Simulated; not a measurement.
## How far to go with the k-point mesh: SrCl₂ (I4mm, 3 atoms in the cell)

```
SrCl2
1.0
    0.00000     3.50745     3.50745
    3.50745     0.00000     3.50745
    3.50745     3.50745     0.00000
Sr Cl
1 2
Direct
  0.00713   0.00713   0.99287
  0.25000   0.25000   0.25000
  0.75000   0.75000   0.75000
```

Method: PBE (plane waves, PAW).

Base settings: basis.ecutwfc = 30.9 Ry; kpoints.mp_grid.grid = 6 6 6; hamiltonian.xc = pbe; hamiltonian.pseudopotentials = {kind: paw} (the program's default PAW files); scf.occupations.method = fermi_dirac; scf.occupations.width = 0.0007 Ry.

The second cell is the first with its lattice scaled by 0.98.

Only quantities that move along the ladder and can be compared are tabulated.

The count of work is k-points × plane waves × bands × iterations; it is no time. 

The starting cell has typed, rounded lattice constants, without a prior relaxation at this level. Its lattice was rescaled by up to half a per cent. One atom was moved a little off its site on purpose. The program's pressure includes its estimate of the finite-basis (Pulay) stress.

```tsv
kpoints.mp_grid.grid	free energy less the last step's (meV/atom)	energy of the compressed cell less the first (meV/atom)	pressure (GPa)	gap on the mesh (eV)	count of work / last
2 2 2	12.46	19.36	0.63	5.267	0.0083
3 3 3	0.33	16.73	0.42	5.451	0.013
4 4 4	0.02	16.67	0.42	5.277	0.027
5 5 5	0.00	16.67	0.42	5.345	0.037
6 6 6	0.00	16.67	0.42	5.277	0.062
7 7 7	0.00	16.67	0.42	5.311	0.083
8 8 8	0.00	16.67	0.42	5.277	0.12
9 9 9	0.00	16.67	0.42	5.297	0.16
10 10 10	0.00	16.67	0.42	5.277	0.21
11 11 11	0.00	16.67	0.42	5.290	0.26
12 12 12	0.00	16.67	0.42	5.277	0.34
13 13 13	0.00	16.67	0.42	5.286	0.41
14 14 14	0.00	16.67	0.42	5.277	0.51
16 16 16	0.00	16.67	0.42	5.277	0.73
18 18 18	0.00	16.67	0.42	5.277	1.0
```

Coarsest kpoints.mp_grid.grid that holds the pressure within 0.1 GPa of the last step, with all finer ones: 3 3 3, at 0.013 of the last step's count of work; the step before is off by 0.22 GPa.

Coarsest kpoints.mp_grid.grid that holds the energy of the compressed cell less the first within 0.2 meV/atom of the last step, with all finer ones: 3 3 3, at 0.013 of the last step's count of work; the step before is off by 2.7 meV/atom.

The gap on the mesh jumps up and down from mesh to mesh; it is no smooth measure of convergence.

Keys are those of the program.
